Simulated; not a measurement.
The reference is MoSe$_{2}$ in the 2H-MoS2 type structure (space group P6_3/mmc, No. 194; a = 3.277 Å, c = 12.731 Å; layered, stacked along the Cartesian z axis).

(Cell as relaxed with PBE-D3(BJ).)

Levels (PAW, earlier PAW set): PBE-D3(BJ) (420 eV, no spin-orbit coupling); r2SCAN+rVV10 (500 eV, without spin-orbit coupling).

Each level relaxes its own structure.

```json
[
 {"base": "volume per atom", "PBE-D3(BJ)": "19.73 Å³", "r2SCAN+rVV10": "20.64 Å³"},
 {"base": "lattice parameter a", "PBE-D3(BJ)": "3.277 Å", "r2SCAN+rVV10": "3.305 Å"},
 {"base": "band gap", "PBE-D3(BJ)": "0.74 eV", "r2SCAN+rVV10": "0.98 eV"}
]
```

Now apply this change: the layers are restacked (two layers a cell, second turned by 180° and shifted by a/√3 one way, start P6_3/mmc; a/√3 is a third of the long diagonal of a hexagonal layer's cell, and shifts in brackets are in units of the in-plane vectors) and relaxed.

```tsv
quantity	PBE-D3(BJ)	r2SCAN+rVV10
c/a ratio	4.247	…
shift of the gap caused by the change	+0.39 eV	…
gap character (in this cell's own zone, which can be folded)	indirect, Γ → K–Γ (47 % along)	…
```

What does r2SCAN+rVV10 give?


- c/a ratio, r2SCAN+rVV10: 4.319
- shift of the gap caused by the change, r2SCAN+rVV10: +0.34 eV
- gap character (in this cell's own zone, which can be folded), r2SCAN+rVV10: indirect, Γ → k = (0.182, 0.182, 0) in the run's primitive reciprocal basis

PBE-D3(BJ)'s c/a ratio lies 0.072 below r2SCAN+rVV10's; PBE-D3(BJ)'s shift of the gap caused by the change lies 0.05 eV above r2SCAN+rVV10's; they agree on the gap character: indirect, from Γ to the same valley between K and Γ, whose printed k-points differ only by the sampling. Neither level is exact; r2SCAN+rVV10 is the comparison here, not a measurement.

The relaxation kept P6_3/mmc, with Se atoms of neighbouring layers directly facing each other; at both levels this stacking lies higher in energy than the reference. No phonon test of stability was made.
